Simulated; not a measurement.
Consider a 48-atom cell of (Hf,Ta)O(O,N) started in the polar orthorhombic (Pca2_1) structure, site fractions Hf 0.250, Ta 0.750, O 0.250, N 0.750, short-range order 0.00 among the nearest mixed sites of the first mixed sublattice (0 is random, a negative value favours unlike neighbours), space group P1 at the end. Its start:

```
CELL_PARAMETERS angstrom
      5.20298     4.95763     5.02781
     -5.22062     4.98117    -5.03292
     -5.22139     4.97603     5.02862
ATOMIC_POSITIONS crystal
  Ta 0.15494 0.52289 0.61242
  Hf 0.14325 0.00875 0.10580
  Ta 0.65760 0.51905 0.10232
  Ta 0.66115 0.02083 0.60560
  Ta 0.84728 0.48509 0.38504
  Ta 0.83848 0.97754 0.89070
  Ta 0.34111 0.49067 0.88542
  Hf 0.35326 0.99389 0.38904
  Hf 0.36348 0.26154 0.63825
  Ta 0.37674 0.76811 0.13878
  Ta 0.88378 0.26971 0.13827
  Ta 0.87302 0.76212 0.64317
  Ta 0.61960 0.73547 0.36135
  Ta 0.63361 0.24021 0.84920
  Hf 0.13137 0.74527 0.85377
  Ta 0.12527 0.23941 0.35671
  O  0.21702 0.34919 0.49587
  O  0.22630 0.84790 0.00584
  O  0.71511 0.34337 0.99710
  O  0.72425 0.84861 0.49299
  O  0.77129 0.52866 0.62664
  O  0.78407 0.03233 0.12611
  O  0.28584 0.53744 0.12569
  O  0.28122 0.02523 0.62134
  O  0.08997 0.08875 0.87604
  O  0.09017 0.59819 0.37201
  O  0.60811 0.09638 0.37518
  O  0.59291 0.59015 0.87297
  O  0.89013 0.76721 0.25754
  O  0.90303 0.28754 0.74539
  O  0.41432 0.78110 0.75366
  O  0.40491 0.28475 0.24792
  O  0.59229 0.48511 0.38185
  N  0.59924 0.98755 0.88841
  N  0.09722 0.48198 0.88134
  O  0.09316 0.98676 0.38383
  O  0.40614 0.26926 0.86233
  N  0.40359 0.76872 0.35839
  N  0.91475 0.27760 0.35708
  N  0.89127 0.76582 0.86429
  N  0.62782 0.23924 0.60829
  N  0.61845 0.73194 0.11460
  N  0.12717 0.24478 0.11162
  N  0.10373 0.72762 0.61060
  N  0.38557 0.52529 0.63296
  O  0.38694 0.02775 0.12716
  N  0.86803 0.50937 0.14160
  N  0.88204 0.01985 0.63149
```

The mixing enthalpy is taken against the end members in the polar orthorhombic (Pca2_1) type (which need not be the stable form of every end member), relaxed in the same cell and mesh.

Method: PBE (plane waves to 420 eV, PAW). Scalar-relativistic, without spin–orbit coupling; the runs are not spin-polarised; PBE gaps are too small against experiment. Its k-point mesh 3×3×3, Fermi–Dirac width 0.01 eV.

```tsv
end member	weight	volume per atom (Å³)
HfO2	0.250	11.41
TaNO	0.750	10.60
```

**Question.** Predict the alloy's volume, bond lengths, mixing enthalpy and gap.

**Answer.** 
- volume per atom = 10.82 Å³
- O–Ta bonds (within 1.22 times the sum of covalent radii) = 2.134 Å on average, from 1.950 to 2.334 (45)
- N–Ta bonds (within 1.22 times the sum of covalent radii) = 2.096 Å on average, from 1.993 to 2.225 (39)
- Hf–O bonds (within 1.22 times the sum of covalent radii) = 2.158 Å on average, from 2.012 to 2.270 (19)
- Hf–N bonds (within 1.22 times the sum of covalent radii) = 2.212 Å on average, from 2.135 to 2.303 (9)
- mixing enthalpy per site of the first mixed sublattice = 103 meV
- departure of the mean lattice parameter from Vegard's line = under 0.15 %, inside the noise of the relaxations
- PBE gap over the mesh and listed points off it = 2.07 eV
